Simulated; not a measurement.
Consider PbZrO3 (space group R3c, No. 161; a hypothetical phase, not in the database extracts checked).

```xyz
10
Lattice="2.9560 1.7066 4.8991 -2.9560 1.7066 4.8991 0.0000 -3.4133 4.8991" Properties=species:S:1:pos:R:3 pbc="T T T"
Pb     0.0000     0.0000    10.4681
Pb     0.0000     0.0000     3.1194
Zr     0.0000     0.0000    14.4784
Zr     0.0000     0.0000     7.1298
O      1.5390    -0.6053     8.5850
O     -1.2937    -1.0302     8.5850
O     -0.2453     1.6354     8.5850
O      0.2453    -1.7778     6.1354
O     -1.6623     0.6765     6.1354
O      1.4170     1.1014     6.1354
```

Cartesian axes are those of the cell as printed.

(Cell as relaxed with PBE.)

Levels (PAW): PBE (420 eV, spin-orbit coupling left out); PBEsol (420 eV, without spin-orbit coupling).

Each level relaxes its own structure.

```csv
base,PBE,PBEsol
volume per atom,14.83 Å³,14.22 Å³
lattice parameter a,5.912 Å,5.843 Å
band gap,3.06 eV,2.95 eV
```

Modification: a pure shear with ε_xy = ε_yx = 0.0247; the atoms relax in the strained cell.

| quantity | PBE | PBEsol |
|---|---|---|
| stress (xx, yy, zz, yz, xz, xy; compression positive) | (0.07, -0.13, -0.03, -0.12, -0.53, -2.91) GPa | (withheld) |
| shift of the gap caused by the change | -0.22 eV | (withheld) |
| valley order (the lowest conduction-band minima on the path, energy above the VBM, named in the base's zone) | F (1/2, 0, 1/2) 2.84 eV; F (1/2, 1/2, 0) 3.02 eV; F (0, 1/2, 1/2) 3.08 eV; L (0, 1/2, 0) 3.45 eV; T (1/2, 1/2, 1/2) 3.54 eV; L (0, 0, 1/2) 3.57 eV; Γ 3.60 eV | (withheld) |

**Question.** What does PBEsol give?

**Answer.** 
- stress (xx, yy, zz, yz, xz, xy; compression positive), PBEsol: (-0.06, -0.16, -0.15, -0.06, -0.54, -2.87) GPa
- shift of the gap caused by the change, PBEsol: -0.26 eV
- valley order (the lowest conduction-band minima on the path, energy above the VBM, named in the base's zone), PBEsol: F (1/2, 0, 1/2) 2.70 eV; F (1/2, 1/2, 0) 2.93 eV; F (0, 1/2, 1/2) 3.01 eV; L (0, 1/2, 0) 3.33 eV; T (1/2, 1/2, 1/2) 3.36 eV; L (0, 0, 1/2) 3.43 eV; Γ 3.46 eV

PBE's shift of the gap caused by the change lies 0.04 eV above PBEsol's; both order the valleys alike. Neither level is exact; PBEsol is the comparison here, not a measurement.

With Pb present, leaving out spin-orbit coupling can change the band edges. No phonon test of stability was made.
